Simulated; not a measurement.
## Point defect H_N in zinc-blende BN

The numbers are results of PBE, PAW (plane waves to 420 eV), not measurements. A 2×2×2 supercell of 64 sites was used; the energies come from a 2×2×2 shifted sampling of its zone. Site at the start: the N site. Energies of charged states are corrected for periodic images (point charge plus alignment at distant sites). Dielectric constants: PBE linear response of the host. Host gap at this level: 4.46 eV. Finite-size and sampling errors can reach tenths of an eV here. PBE underestimates the host's gap, which shifts levels and can delocalise carriers. Spin–orbit coupling is left out. Each state is the lowest found from its start.

Formation energies E_f are given with the Fermi level at the valence-band maximum. Chemical conditions: N-rich (Δμ(N) = 0.00 eV, Δμ(H) = -0.34 eV, bounded by NH3 molecule; only phases computed here count, gases as isolated molecules at 0 K). Reference phases: H: H2 molecule in a box, N: N2 molecule in a box.

```tsv
charge	moment (μB)	largest move off a lattice site (Å)	image correction with alignment (eV)	E_f, N-rich (eV)
+2	not spin-polarised	0.21	0.77	3.08
+1	1.0	0.48	0.07	5.35
0	not spin-polarised	0.68	0.00	7.97
−1	1.0	0.66	0.56	12.23
```

Transition levels above the valence-band maximum: ε(+2/+1) = 2.28 eV; ε(+1/0) = 2.62 eV; ε(0/−1) = 4.26 eV. On the lower envelope of the bound states, inside the gap: (+2/+1) at 2.28 eV; (+1/0) at 2.62 eV; (0/−1) at 4.26 eV.
